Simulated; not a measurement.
Start from InSb in the zinc blende structure (space group F-43m, No. 216; a = 6.5573 Å).

It is then changed as follows: Al takes the place of In on all its sites; the structure is relaxed again.

Levels (PAW, earlier PAW set): r2SCAN (500 eV, no spin-orbit coupling); HSE06 (420 eV, scalar-relativistic without spin-orbit coupling); HSE06+SOC (420 eV, noncollinear with spin-orbit coupling).

At the geometry relaxed with r2SCAN, these levels gave the following band gaps, in shuffled order: (a) 1.55 eV, (b) 1.78 eV, (c) 1.51 eV.

Match each gap to its level.

(a) HSE06+SOC; (b) HSE06; (c) r2SCAN.

Single points use the geometry relaxed with r2SCAN. HSE06 was sampled on its mesh, a few special points and the semilocal edge points, so its gap is an upper bound. The spin-orbit shifts are approximate. Spin-orbit coupling, missing from the scalar runs, can matter with Sb. Stability against distortions was not tested. The runs without spin-orbit coupling are not spin-polarised.
